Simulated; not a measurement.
**Amorphous Nb₂₄O₆₀**

Preparation: random packing, a CHGNet melt and quench, and a DFT relaxation. O atoms were pushed apart under 1.9 Å during the dynamics, to hinder bonds among them. The hot cell started wider than the set density and was brought back towards it in steps. It is the lowest in DFT energy of 4 quenches. It is a model cell: composition and starting density were chosen by hand, and all elements were melted together. No dispersion term was used. It was annealed in between by ab initio MD, 161 steps of 2.0 fs from 1265 K.

Methods: PBE, scalar-relativistic without spin-orbit coupling; r2SCAN, scalar-relativistic without spin-orbit coupling. Geometry, pressure, stress and energy are those of the PBE run. Its sampling: a 2×2×2 Γ-centred mesh; Fermi-Dirac width 0.02 eV; no spin polarisation. Other functionals are single points at the zone centre (r2SCAN at 500 eV), free to take moments where seeds were set. At PBE the levels at the filled edge of the gap are localised (band-tail or defect states).

The number of atoms in the cell is 84. The density (held, not predicted) comes out as 4.10 g/cm^3 and the volume per atom comes out as 15.38 Å^3. The pressure on a 2×2×2 Γ-centred mesh is 0.74 GPa. The largest force and stress component on that mesh (the relaxation ran on the zone centre alone) comes out as 0.11 eV/Å and 0.8 GPa and the energy relative to Nb2O5 (C2/m) (lowest mix at this level among the phases computed, not always the ambient ones) is 0.079 eV/atom. The level gap on a 2×2×2 Γ-centred mesh (PBE) is 2.78 eV and the level gap at the zone centre (PBE) is 2.88 eV. The level gap at the zone centre (r2SCAN) is 3.26 eV.

Neighbours within Nb-Nb 3.12 Å, Nb-O 2.62 Å, O-O 1.58 Å count as bonded. Two cations that share two anions don't count as bonded, nor two that share one unless they lie closer than Nb-Nb 3.04 Å.

```yaml
Mean coordination of Nb by anions: 5.38 (1 with 4, 15 with 5, 6 with 6, 2 with 7)
Mean coordination of O: 2.15 (1 with 1, 49 with 2, 10 with 3)
Mean Nb-O bond: 1.982 Å (spread 0.151 Å, 129 counted)
Bond angle at Nb: mean 105.3°, spread 27.5°
```

Its density started from a set value of 4.10 g/cm³. Cooling (nominally 84 K/ps over its main leg) ran many orders faster than in experiment, which tends to leave more defects and strain. One small periodic cell is one sample of the glass; other quenches scatter about these values. The volume was held where the preparation left it and the shape relaxed, at a PBE pressure of 0.7 GPa. Stress components on the final sampling reach 0.8 GPa.
